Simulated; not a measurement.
A working input for a (100) slab of Al2Pt (cut from a parent of space group no. 225; 12 atoms in the cell) (DFT, PBE, plane waves, PAW files):

Input:
```yaml
# Al2Pt
crystal:
  lattice:
    - [4.17075600, 0.00000000, 0.00000000]
    - [-4.17075600, 4.17075600, 0.00000000]
    - [0.00000000, 0.00000000, 20.32210000]
  atoms:
    - { symbol: Al, position: [0.50196700, 0.50062800, 0.24528800] }
    - { symbol: Al, position: [0.48530100, -0.00872700, 0.24674800] }
    - { symbol: Al, position: [0.49954900, 0.00092800, 0.39225700] }
    - { symbol: Al, position: [0.50511000, 0.50217700, 0.39193600] }
    - { symbol: Al, position: [0.49249600, 0.49669700, 0.53564000] }
    - { symbol: Al, position: [0.51095800, 0.00212000, 0.53562100] }
    - { symbol: Al, position: [0.51022000, 0.00525900, 0.68051900] }
    - { symbol: Al, position: [0.50684800, 0.50683700, 0.68124100] }
    - { symbol: Pt, position: [-0.00363000, 0.00143100, 0.46365500] }
    - { symbol: Pt, position: [-0.00542700, 0.49663400, 0.31977800] }
    - { symbol: Pt, position: [0.00270300, 0.00089800, 0.75439300] }
    - { symbol: Pt, position: [-0.00609300, 0.49511800, 0.60781300] }
kpoints:
  mp_grid: { grid: [6, 4, 1] }
hamiltonian:
  xc: pbe
  pseudopotentials: { paw: { folder: ./paw }, kind: paw }
scf:
  occupations: { method: gaussian, width: 0.05 }
output:
  forces: true
  eigenvalues: true
  stress: true
```

The run converged in 12 iterations: free energy E − TS (on the zero of these files) -54405.5191 eV; Fermi level (on the code's own zero) 4.97 eV; pressure averaged over the cell with its vacuum -0.35 GPa; largest force (vector length) 1.285 eV/Å. Each of these slips is then made, one at a time:

(1)
```diff
+efield:
+  axis: 1
+  dipole_correction: true
-  stress: true
```

(2)
```diff
-  mp_grid: { grid: [6, 4, 1] }
+  mp_grid: { grid: [6, 4, 4] }
```

**Question.** What happens in each case?

**Answer.** 
(1) A dipole correction along a periodic direction. The run converged in 12 iterations without an error, but with warnings: the net force is over tolerance, and the electron density is too high where the correction expects vacuum. Against the sound input the free energy hardly moves (within 1 meV/atom) and the largest force goes from 1.285 to 1.619 eV/Å.

(2) K-points along the vacuum direction. The run converged in 12 iterations, and against the sound input the free energy hardly moves (within 1 meV/atom) and the largest force hardly changes (1.285 to 1.286 eV/Å).

The starting cell comes from a database of computed structures (which also holds hypothetical and non-ambient phases and stackings), without a prior relaxation at this level. The slab is cut from that crystal, and its faces are unrelaxed. They also differ (Al on one side, Pt on the other), and the base run has no dipole correction along the surface normal. Its atoms were displaced at random. Spin polarisation is off. In the base run, forces exceed 1 eV/Å. Without a gap this mesh is coarse (it stands for a supercell whose shortest in-plane vector is 19 Å).

Left out of this page: 2 runs of the series outside the window shown, repeating another row's setting, or not comparable; 1 run of the series stopped by limits of time or memory.
